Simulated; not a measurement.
Starting structure for CH3 on the 1x1 (10-10) surface of wurtzite ZnO (cut with top plane O + Zn), one in a 2x1 cell, started at the site 'top O'.

Host crystal: wurtzite ZnO, with a band gap (PBE, scalar-relativistic without spin-orbit coupling).

```xyz
36
Lattice="6.5590 0.0000 0.0000 0.0000 5.2938 0.0000 0.0000 0.0000 28.5000" Properties=species:S:1:pos:R:3 pbc="T T T"
O      1.6397     1.9980     9.5337
O      4.9192     1.9980     9.5337
Zn     1.6397     5.4592     9.8703
Zn     4.9192     5.4592     9.8703
O      0.0000     4.6170    10.4747
O      3.2795     4.6170    10.4747
Zn     0.0000     2.6193    10.3425
Zn     3.2795     2.6193    10.3425
O      0.0000     1.9680    12.3364
O      3.2795     1.9680    12.3364
Zn     0.0000     5.2726    12.4339
Zn     3.2795     5.2726    12.4339
O      1.6397     4.6064    13.3227
O      4.9192     4.6064    13.3227
Zn     1.6397     2.5965    13.2567
Zn     4.9192     2.5965    13.2567
O      1.6397     1.9595    15.1773
O      4.9192     1.9595    15.1773
Zn     1.6397     5.2434    15.2433
Zn     4.9192     5.2434    15.2433
O      0.0000     4.6149    16.1636
O      3.2795     4.6149    16.1636
Zn     0.0000     2.6257    16.0661
Zn     3.2795     2.6257    16.0661
O      0.0000     1.9701    18.0253
O      3.2795     1.9701    18.0253
Zn     0.0000     5.2662    18.1575
Zn     3.2795     5.2662    18.1575
O      1.6397     4.6449    18.9663
O      4.9192     4.6449    18.9663
Zn     1.6397     2.8123    18.6297
Zn     4.9192     2.8123    18.6297
C      1.6397     4.6449    20.4063
H      2.6697     4.6449    20.7763
H      1.1247     5.5369    20.7763
H      1.1247     3.7529    20.7763
```

The numbers are results of PBE (plane waves to 420 eV, PAW), not measurements.

Model: 36-atom slab, 9.4 Å thick at the start under the adsorbate (thin: gaps and levels are the slab's own), 3x4x1 mesh, Fermi-Dirac 0.01 eV, dipole correction, 16 atoms held, the rest relaxed; no symmetry held; spin-polarised, no spin-orbit, no U, no dispersion correction. Held atoms (counted from 1): 1, 2, 3, 4, 5, 6, 7, 8, 9, 10, 11, 12, 13, 14, 15, 16.

### Question
Which atoms move most when this structure relaxes, how far, and what energy is gained?

### Answer
the energy falls by 0.75 eV. The run ends with a moment of 0.0 μB a cell. At the end it is bonded to O. In PBE it is, or lies within 0.03 eV of, the lowest of the starts that converged. Moves over a fifth of the largest (Å, atoms counted from 1):

```
atom     Δx     Δy     Δz
----  -----  -----  -----
H36   -0.38   0.78   0.24
H35    0.50   0.52  -0.07
C33    0.00   0.32   0.14
H34   -0.11  -0.08   0.23
```

Path of the relaxation:

| step | E − E_final (eV) |
|---|---|
| 1 | 0.754 |
| 2 | 0.342 |
| 4 | 0.024 |
| 5 | 0.011 |
| 7 | 0.001 |
| 8 | 0.001 |
| 10 | 0.000 |
| 11 | 0.000 |
